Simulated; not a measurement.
## CaIrO3, pressure series

Start from CaIrO$_{3}$ (space group Cmcm, No. 63; a = 3.173 Å, b = 9.671 Å, c = 7.247 Å).

Cell and atoms are relaxed at each pressure.

The values are results of plane-wave PAW DFT at the PBEsol level (unnamed code 420 eV), scalar-relativistic without spin-orbit coupling, not measurements.

```json
[
 {"pressure (GPa)": "-2", "volume per atom (Å³/atom)": "11.254"},
 {"pressure (GPa)": "0", "volume per atom (Å³/atom)": "11.121"},
 {"pressure (GPa)": "0.3", "volume per atom (Å³/atom)": "?"},
 {"pressure (GPa)": "0.7", "volume per atom (Å³/atom)": "11.078"},
 {"pressure (GPa)": "1.5", "volume per atom (Å³/atom)": "11.027"},
 {"pressure (GPa)": "3", "volume per atom (Å³/atom)": "10.938"},
 {"pressure (GPa)": "5", "volume per atom (Å³/atom)": "10.824"},
 {"pressure (GPa)": "7.5", "volume per atom (Å³/atom)": "10.690"},
 {"pressure (GPa)": "10", "volume per atom (Å³/atom)": "10.565"}
]
```

**Question.** Fit the third-order Birch–Murnaghan form P(V) = (3B₀/2)[(V₀/V)^(7/3) − (V₀/V)^(5/3)]·[1 + (3/4)(B₀′ − 4)((V₀/V)^(2/3) − 1)] (squares taken in P) to the rows shown and predict the withheld row.

**Answer.** Least squares on the printed values gives V₀ = 11.122 Å³/atom, B₀ = 173 GPa, B₀′ = 4.5; this predicts 11.102 Å³/atom, and the run gives 11.103 Å³/atom, in agreement.

Load acts through the strain it causes; cell and atoms are relaxed under it. Whether these cells are dynamically stable was not tested. No other phases were tried under pressure. No Hubbard U is applied, and correlation can decide whether such a compound is a metal. The final runs are not spin-polarised.
